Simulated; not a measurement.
The reference is BaTe in the rock salt structure (space group Fm-3m, No. 225; a = 7.064 Å).

Structures relaxed with DFT with PBE, PAW potentials and a 420 eV plane-wave cutoff, no spin-orbit coupling.

Base:

Simulated powder pattern, Cu Kα, λ = 1.54184 Å (kinematic, ideal powder, no thermal factors, no anomalous dispersion; the 10 strongest lines at most, above 2 %, up to 2θ = 90°):

| 2θ (°) | I/Imax (%) | hkl |
|---|---|---|
| 25.21 | 100 | (200) |
| 35.96 | 79 | (220) |
| 44.42 | 29 | (222) |
| 51.76 | 14 | (400) |
| 58.42 | 38 | (420) |
| 64.64 | 28 | (422) |
| 76.24 | 8.7 | (440) |
| 81.80 | 18 | (442) |
| 87.29 | 13 | (620) |

One thing is altered: an isotropic linear strain of +3.00 %; the atoms relax in the strained cell.

### Question
Where do the lines fall after the change?

### Answer

Simulated powder pattern, Cu Kα, λ = 1.54184 Å (kinematic, ideal powder, no thermal factors, no anomalous dispersion; the 10 strongest lines at most, above 2 %, up to 2θ = 90°):

```csv
2θ (°),I/Imax (%),hkl
24.47,100,(200)
34.88,80,(220)
43.06,29,(222)
50.15,14,(400)
56.56,39,(420)
62.54,29,(422)
73.64,8.9,(440)
78.94,18,(442)
84.15,13,(620)
89.30,11,(622)
```

The indices refer to the base's conventional cell; one index is shown for lines that coincide.

No phonon test of stability was made.
